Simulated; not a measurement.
Start from MoTe2 in the 2H-MoS2 type structure (space group P6_3/mmc, No. 194; layered, stacked along the Cartesian z axis).

```xyz
6
Lattice="3.4966 0.0000 0.0000 -1.7483 3.0282 0.0000 0.0000 0.0000 13.6958" Properties=species:S:1:pos:R:3 pbc="T T T"
Mo     0.0000     2.0188    10.2719
Mo     1.7483     1.0094     3.4240
Te     0.0000     2.0188     1.6069
Te     1.7483     1.0094     8.4548
Te     1.7483     1.0094    12.0890
Te     0.0000     2.0188     5.2411
```

Level of theory: PBE-D3(BJ), no SOC.

Free-standing slabs (3 atom(s) a layer) normal to the stacking axis with 15 Å of vacuum; in-plane cell relaxed.

One change was made to it. Results:

| quantity | base | after |
|---|---|---|
| gap character | – | indirect, Γ → K–Γ (40 % along) |
| band gap | 0.60 eV | 0.68 eV |
| excess energy per area of both faces (slab less bulk energy over the cell's area: twice a surface energy) | – | 0.63 J/m² |

Question: Which change produced these results?
(A) 1 layer
(B) 4 layers
(C) 2 layers

Answer: B, 4 layers. For comparison, the band gap in the other runs: 1 layer gives 1.19 eV; 2 layers gives 0.83 eV.

Slab and bulk use different k-meshes, which limits the precision of the excess energy. Spin-orbit coupling, missing from the scalar runs, can matter with Te. Whether these cells are dynamically stable was not tested. The program warned that a D3 coordination switch lies within reach, so dispersion energies are less smooth here. k-point labels follow each cell's own Brillouin zone.
